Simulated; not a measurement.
Take PtSe2 in the CdI2 type structure (space group P-3m1, No. 164; a = 3.772 Å, c = 4.818 Å; layered) as the base.

Computed with PBE-D3(BJ), PAW, 420 eV (scalar-relativistic without spin-orbit coupling).

Base values:

```
Quantity           Result
---------------  --------
Band gap             zero
Volume per atom  19.79 Å³
c/a ratio           1.277
```

It is then changed as follows: a hydrostatic pressure of 3 GPa.

Task: What does the calculation give for the band gap, volume per atom and c/a ratio after the change?

Result: The band gap is still zero; the volume per atom drops by 0.816 Å³, from 19.79 Å³ to 18.98 Å³; the c/a ratio decreases by 0.034, from 1.277 to 1.243.

Load acts through the strain it causes; cell and atoms are relaxed under it. No phonon test of stability was made. All final runs are without spin polarisation. The zero gap fits the material: bulk PtSe2 is a semimetal, with overlapping valence and conduction bands.
